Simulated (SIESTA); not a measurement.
SIESTA run on NaBeO₃ (Pm-3m, 5 atoms in the cell): relaxation of cell and atoms.

Computed with LDA PW92, numerical atomic orbitals DZP, PseudoDojo LDA standard norm-conserving potentials (rewritten from UPF to PSML) (SIESTA 5.4.2).

```
CELL_PARAMETERS angstrom
      3.50610     0.00000     0.00000
      0.00000     3.50610     0.00000
      0.00000     0.00000     3.50610
ATOMIC_POSITIONS crystal
  Na 0.00000 0.00000 0.00000
  Be 0.50000 0.50000 0.50000
  O  0.50000 0.50000 0.00000
  O  0.00000 0.50000 0.50000
  O  0.50000 0.00000 0.50000
```

Reference input (self-consistent single point, DFT, LDA PW92, numerical atomic orbitals DZP, PseudoDojo LDA standard norm-conserving potentials (rewritten from UPF to PSML)): XC.functional = LDA; XC.authors = PW92; potentials = PseudoDojo LDA standard; PAO.BasisSize = DZP; PAO.EnergyShift = 0.005 Ry; MeshCutoff = 400 Ry; kgrid.MonkhorstPack = 6 6 6; OccupationFunction = FD; ElectronicTemperature = 50 meV; PAO.Polarization.NonPerturbative = true; MaxSCFIterations = 150; SCF.Mixer.Method = Broyden. This run's input differs from it in these lines:

```diff
@@ -46,2 +46,7 @@
 Diag.ParallelOverK           true
+MD.TypeOfRun                 FIRE
+MD.Steps                     40
+MD.MaxForceTol               0.02 eV/Ang
+MD.VariableCell              true
+MD.MaxStressTol              0.05 GPa
 WriteForces                  true
```

Output (repeated stretches shortened):

```
        iscf     Eharris(eV)        E_KS(eV)     FreeEng(eV)     dDmax    Ef(eV) dHmax(eV)
   scf:    1    -2945.344860    -2961.186647    -2961.254114  1.156229-11.473762  6.118235
   scf:    2    -2961.833343    -2961.522706    -2961.589377  0.115057-11.164593  4.050540
   scf:    3    -2961.932121    -2961.769897    -2961.832141  0.128030-10.674212  0.227351
   scf:    4    -2961.774571    -2961.772885    -2961.835307  0.010159-10.722116  0.106582
   scf:    5    -2961.773068    -2961.773022    -2961.835471  0.005325-10.711418  0.028595
   [... 7 lines left out ...]
   scf:   13    -2961.773049    -2961.773049    -2961.835533  0.000151-10.706225  0.001012
   scf:   14    -2961.773049    -2961.773049    -2961.835533  0.000061-10.706230  0.000391
   scf:   15    -2961.773049    -2961.773049    -2961.835533  0.000024-10.706235  0.000184
   scf:   16    -2961.773049    -2961.773049    -2961.835533  0.000009-10.706238  0.000132
SCF Convergence by DM+H criterion
max |DM_out - DM_in|         :     0.0000089943
max |H_out - H_in|      (eV) :     0.0001322984
SCF cycle converged after 16 iterations

Using DM_out to compute the final energy and forces

siesta: E_KS(eV) =            -2961.7730

siesta: E_KS - E_eggbox =     -2961.7730

siesta: Atomic forces (eV/Ang):
     1   -0.000000    0.000000    0.000000
   [... lines left out ...]
siesta: Pressure (static):        -57.52486802  kBar
siesta: Pressure (total):        -57.52486802  kBar
No target stress found, assuming hydrostatic MD.TargetPressure.
Target stress (kBar)
outcell: Cell volume (Ang**3)        :     43.0171
        iscf     Eharris(eV)        E_KS(eV)     FreeEng(eV)     dDmax    Ef(eV) dHmax(eV)
   [... lines left out ...]
   scf:    5    -2961.776046    -2961.776047    -2961.838419  0.000134-10.713150  0.001363
   [... 141 lines left out ...]
   scf:  147    -2961.776046    -2961.776046    -2961.838419  0.000044-10.713156  0.000671
   scf:  148    -2961.776045    -2961.776046    -2961.838419  0.000104-10.713156  0.001596
   scf:  149    -2961.776044    -2961.776045    -2961.838418  0.000230-10.713156  0.003291
   scf:  150    -2961.776043    -2961.776045    -2961.838418  0.000316-10.713156  0.003426
SCF_NOT_CONV: SCF did not converge in maximum number of steps (required).
SCF_NOT_CONV: SCF did not converge in maximum number of steps (required).
Geom step, scf iteration, dDmax, dHmax:    1   150      0.000316     0.000252
Geom step, scf iteration, dDmax, dHmax:    1   150      0.000316     0.000252

ABNORMAL_TERMINATION
ABNORMAL_TERMINATION
Stopping Program from Node:    0
Stopping Program from Node:    0
```

The relaxation ended unconverged. 

The starting cell comes from a database of computed structures (which also holds hypothetical and non-ambient phases and stackings), without a prior relaxation at this level. Its lattice was rescaled by a random factor within 2.5 % of one. Values carry the incompleteness of an atom-centred basis.

Cost on one core of a shared machine: roughly 4 min.
